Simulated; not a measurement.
Consider the following.

```
Au
1.0
    0.00000     2.06226     2.04164
    2.06226     0.00000     2.04164
    2.06226     2.06226     0.00000
Au
1
Cartesian
  0.00000   0.00000   0.00000
```

No spin polarisation.

Computed with DFT with r2SCAN, PAW potentials and a 500 eV plane-wave cutoff, scalar-relativistic without spin-orbit coupling. Settings: 27×27×27 k-points, 0.1 eV Fermi–Dirac smearing.

Problem. Predict the band gap, space group and stress.

Solution. 
* **Band gap**: zero
* **Space group**: I4/mmm (No. 139)
* **Stress (xx, yy, zz, yz, xz, xy; compression positive)**: (1.5, 1.5, 1.7, 0.0, 0.0, 0.0) GPa

The cells carry an imposed strain or load. Whether these cells are dynamically stable was not tested. The cell was made from Au in the fcc (Cu type) structure (space group Fm-3m, No. 225) by this change: uniaxial strain ε_zz = −1.00 %.
